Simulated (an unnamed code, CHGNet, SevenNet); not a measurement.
**Li2O2 (P6₃/mmc, No. 194): properties by level of theory**

```json
[
 {"level (code)": "CHGNet-r²SCAN", "lattice constant a (Å)": "3.115", "c axis length (Å)": "7.430"},
 {"level (code)": "SevenNet-0", "lattice constant a (Å)": "3.178", "c axis length (Å)": "7.712"},
 {"level (code)": "PBE (unnamed code)", "lattice constant a (Å)": "3.161", "c axis length (Å)": "7.691"},
 {"level (code)": "PBE-D4 (unnamed code)", "lattice constant a (Å)": "3.135", "c axis length (Å)": "7.626"},
 {"level (code)": "r²SCAN-D4 (unnamed code)", "lattice constant a (Å)": "3.102", "c axis length (Å)": "7.570"}
]
```

Caveats: the relaxation could not lower the start's symmetry, so the cell can be a saddle point above a distorted one (CHGNet-r²SCAN, SevenNet-0, PBE, PBE-D4, r²SCAN-D4). The unnamed code's density-functional and Hartree–Fock values are scalar-relativistic unless marked +SOC, with PAW data made under PBE.

The computed numbers hold no vibrational or temperature effects.

The unnamed code is an electronic-structure program.
